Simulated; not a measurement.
WS2: response to strain

Base system: WS₂ (space group P6_3/mmc, No. 194; a = 3.1147 Å, c = 11.7724 Å; layered, stacked along the Cartesian z axis). Axes: x lies along a and z along c of the hexagonal cell.

Strains are applied to the cell and any free atomic positions relax.

The values are results of DFT with PBEsol-D3(BJ), PAW potentials and a 420 eV plane-wave cutoff, no spin-orbit coupling, not measurements.

Notes on the quantities. energy relative to the base: free energy F.

```json
[
 {"change": "base", "energy relative to the base": "0 meV/atom", "largest internal atomic displacement": "–", "electron mass": "0.39 mₑ along c, 0.46 mₑ across (off the special points)", "hole mass": "0.96 mₑ along c, 0.46 mₑ across (at Γ)", "band gap": "0.65 eV"},
 {"change": "tensor shear ε_xz = +1.00 %", "energy relative to the base": "+0.7 meV/atom", "largest internal atomic displacement": "0.029 Å", "electron mass": "0.38 mₑ along z, 0.48 mₑ across (off the special points)", "hole mass": "0.95 mₑ along z, 0.46 mₑ across (at Γ)", "band gap": "0.66 eV"},
 {"change": "tensor shear ε_xz = +0.33 %", "energy relative to the base": "+0.1 meV/atom", "largest internal atomic displacement": "about 0.01 Å", "electron mass": "0.38 mₑ along z, 0.48 mₑ across (off the special points)", "hole mass": "0.96 mₑ along z, 0.46 mₑ across (at Γ)", "band gap": "0.66 eV"},
 {"change": "tensor shear ε_xz = +0.67 %", "energy relative to the base": "+0.3 meV/atom", "largest internal atomic displacement": "0.020 Å", "electron mass": "0.38 mₑ along z, 0.48 mₑ across (off the special points)", "hole mass": "0.96 mₑ along z, 0.46 mₑ across (at Γ)", "band gap": "0.66 eV"},
 {"change": "tensor shear ε_xz = +2.00 %", "energy relative to the base": "+2.7 meV/atom", "largest internal atomic displacement": "0.062 Å", "electron mass": "0.38 mₑ along z, 0.49 mₑ across (off the special points)", "hole mass": "0.95 mₑ along z, 0.46 mₑ across (at Γ)", "band gap": "0.65 eV"},
 {"change": "tensor shear ε_xz = +1.33 %", "energy relative to the base": "+1.2 meV/atom", "largest internal atomic displacement": "0.040 Å", "electron mass": "0.38 mₑ along z, 0.48 mₑ across (off the special points)", "hole mass": "0.95 mₑ along z, 0.46 mₑ across (at Γ)", "band gap": "0.65 eV"},
 {"change": "tensor shear ε_xz = +1.67 %", "energy relative to the base": "+1.9 meV/atom", "largest internal atomic displacement": "0.051 Å", "electron mass": "0.38 mₑ along z, 0.48 mₑ across (off the special points)", "hole mass": "0.95 mₑ along z, 0.46 mₑ across (at Γ)", "band gap": "0.65 eV"}
]
```

With W present, leaving out spin-orbit coupling can change the band edges. Masses are band curvatures over ±0.01 Å⁻¹ around the edge. The conduction-band edge lies off the special points and is located on a finite set of k-points, so changes of 0.01 eV in the gap and of 0.01 to 0.03 mₑ in the electron masses are within the sampling and shouldn't be read as a response to strain. Whether these cells are dynamically stable was not tested. Labels are those of the standard path for the cell's own space group.
